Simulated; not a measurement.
Given:

```yaml
crystal:
  lattice:
    - [4.42648, 0.00000, 0.00000]
    - [0.00000, 6.25999, 0.00000]
    - [0.00000, 0.00000, 17.21324]
  atoms:
    - { symbol: Se, position: [0.75000, 0.46527, 0.42393] }
    - { symbol: Hg, position: [0.25000, 0.28473, 0.47846] }
    - { symbol: Se, position: [0.25000, 0.96527, 0.57607] }
    - { symbol: Hg, position: [0.75000, 0.78473, 0.52154] }
```

No spin polarisation.

Level of theory: PBE, PAW, 420 eV (spin-orbit coupling left out). k-mesh 11×8×1 (Γ-centred); smearing 0.05 eV (Fermi–Dirac). The cell is a slab with vacuum along z.

Question: What is the computed band gap?

Answer: 1.11 eV.

Question: What is the computed valence-band top at Γ (three highest levels, from the VBM)?

Answer: 0.00, -0.91, -1.22 eV.

Question: What is the computed gap character?

Answer: Direct at Γ.

With Hg present, leaving out spin-orbit coupling can change the band edges. Stability against distortions was not tested. The cell was made from HgSe in the zinc blende structure (space group F-43m, No. 216) by this change: a free-standing slab of 2 layers (4 atoms, 2 a layer) is cut normal to [110], with 15 Å of vacuum and the in-plane cell held at bulk.
